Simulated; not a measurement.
Unnamed-code run on a (110) slab of PdIn (cut from a parent of space group no. 221; 8 atoms in the cell): self-consistent single point.

Method of the run: PBE (plane waves, PAW; the unnamed code).

```yaml
crystal:
  lattice:
    - [3.25975, 0.00000, 0.00000]
    - [0.00000, 4.60998, 0.00000]
    - [0.00000, 0.00000, 20.91488]
  atoms:
    - { symbol: In, position: [0.50000, 0.50000, 0.33469] }
    - { symbol: Pd, position: [0.00000, 0.00000, 0.33469] }
    - { symbol: In, position: [0.50000, 0.00000, 0.44490] }
    - { symbol: Pd, position: [0.00000, 0.50000, 0.44490] }
    - { symbol: In, position: [0.50000, 0.50000, 0.55510] }
    - { symbol: Pd, position: [0.00000, 0.00000, 0.55510] }
    - { symbol: In, position: [0.50000, 0.00000, 0.66531] }
    - { symbol: Pd, position: [0.00000, 0.50000, 0.66531] }
```

Reference input (self-consistent single point, DFT, PBE, plane waves, default PAW files): basis.ecutwfc = 420 eV; kpoints.mp_grid.grid = 7 5 1; hamiltonian.xc = pbe; hamiltonian.pseudopotentials = {kind: paw} (the program's default PAW files); scf.occupations.method = gaussian; scf.occupations.width = 0.1 eV. This run's input differs from it in these lines:

Unnamed-code input:
```diff
@@ -17,3 +17,3 @@
 kpoints:
-  mp_grid: { grid: [7, 5, 1] }
+  mp_grid: { grid: [16, 12, 1] }
 hamiltonian:
```

The program printed (abridged):

```
SCF iter   1: F=—  HF=-50285.188616 eV  |F-HF|=—  |Δ(HF+E_count)|=         —  Δρ=2.36e-3  dr2=2.32e-2  ethr=1.77e-3  ⟨swp⟩=8.3  Hψ=21683  notcnv=0  defer=94
all-band conjugate gradients solve this SCF's bands
preconditioner: auto → LDOS
SCF iter   2: F=—  HF=-50285.183099 eV  |F-HF|=—  |Δ(HF+E_count)|=   5.52e-3  Δρ=1.33e-3  dr2=5.94e-3  ethr=1.87e-5  ⟨swp⟩=3.0  Hψ=11441  notcnv=0  defer=229
   [... lines left out ...]
SCF iter   4: F=—  HF=-50285.182067 eV  |F-HF|=—  |Δ(HF+E_count)|=   1.31e-4  Δρ=1.06e-4  dr2=4.82e-5  ethr=7.64e-7  ⟨swp⟩=2.5  Hψ=7002  notcnv=0  defer=229
SCF iter   5: F=—  HF=-50285.182305 eV  |F-HF|=—  |Δ(HF+E_count)|=   2.38e-4  Δρ=2.60e-5  dr2=5.42e-6  ethr=3.89e-8  ⟨swp⟩=2.2  Hψ=7670  notcnv=0  defer=229
SCF iter   6: F=—  HF=-50285.182305 eV  |F-HF|=—  |Δ(HF+E_count)|=   7.58e-7  Δρ=6.79e-6  dr2=5.69e-7  ethr=4.37e-9  ⟨swp⟩=2.3  Hψ=7221  notcnv=0  defer=229
SCF iter   7: F=-50285.182305 eV  HF=-50285.182305 eV  |F-HF|=1.98e-8  |Δ(HF+E_count)|=   8.43e-8  Δρ=3.53e-6  dr2=5.15e-8  ethr=8.06e-11  ⟨swp⟩=14.5  Hψ=24606  notcnv=0
SCF 1 converged in 7 iterations: F = -50285.182305 eV  dr2 = 5.15e-8
Free energy (F): -50285.182305 eV
Internal energy: -50285.162628 eV  (E = F + TS)
E sigma→0 (E₀):  -50285.172467 eV
Entropy (-TS):   -0.019677 eV (-2.460 meV/atom)
Fermi energy:    4.901367 eV
--- Forces (eV/Å), atoms counted from 1 ---
  atom   1  In     0.00000000     0.00000000    -0.85703916
  atom   2  Pd     0.00000000     0.00000000     0.38593726
  atom   3  In     0.00000000     0.00000000    -0.34783910
  atom   4  Pd     0.00000000     0.00000000     0.37075491
  atom   5  In     0.00000000     0.00000000     0.34783910
  atom   6  Pd     0.00000000     0.00000000    -0.37075491
  atom   7  In     0.00000000     0.00000000     0.85703916
  atom   8  Pd     0.00000000     0.00000000    -0.38593726
--- Stress (GPa, compression-positive) ---
       -0.289989       0.000000       0.000000
        0.000000      -0.284195       0.000000
        0.000000       0.000000       1.633444
  P = ⅓ Tr σ = 0.3531 GPa (3.531 kbar)
  The stress holds the Pulay correction. Without it, at fixed plane waves, as pw.x and ABINIT print it: P = 0.3189 GPa
```

The run converged in 7 iterations. Against the reference run the free energy rises by 9.4 meV/atom and the largest force goes from 0.875 to 0.857 eV/Å.

The starting cell has typed, rounded lattice constants, without a prior relaxation at this level. The slab is cut from that crystal, and its faces are unrelaxed. Its lattice was rescaled by up to half a per cent. Spin polarisation is off.

Cost on one core of a shared machine: roughly 60 s.
